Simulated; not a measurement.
AlAs under load (space group R3m), PBEsol with spin-orbit coupling, rigid bands. Condition of this run: uniaxial stress along [111] of 2 GPa (compression positive) (the target of the relaxation). Band gap 1.15 eV, N_c = 1.75e19 cm⁻³ and N_v = 8.71e18 cm⁻³ at 300 K, conductivity masses of 0.324 mₑ (electrons) and 0.401 mₑ (holes). Take k_BT = 0.02585 eV.

Question: Find the intrinsic carrier density and the intrinsic Fermi level.

Answer: n_i = √(N_c N_v) exp(−E_g/2k_BT) = 1.23e19 × exp(−22.24) = 2.7e9 cm⁻³. The level lies (k_BT/2) ln(N_v/N_c) = -9 meV from mid-gap (positive towards the conduction band). Each 0.1 eV added to the gap lowers n_i by a factor of 6.9.

Question: A film of it is 3 nm thick. Estimate the confinement energies in an infinite well.

Answer: ħ²π²/(2m t²) = 0.376 eV·nm²/(m/mₑ × t²) gives 129 meV for electrons and 104 meV for holes, so the gap would widen to about 1.38 eV. Finite barriers and nonparabolic bands lower this, and with several valleys or bands the heaviest mass along the normal sets the lowest level, not this average.

Question: What built-in voltage has an abrupt junction with N_A = 1e17 and N_D = 1e17 cm⁻³, all dopants ionised?

Answer: V_bi = E_g/e − (k_BT/e) ln(N_c N_v/(N_A N_D)) = 1.15 − 0.02585 × 9.63 = 0.90 V, for the computed gap.

Rigid bands with the computed gap; masses take one relaxation time for all states.
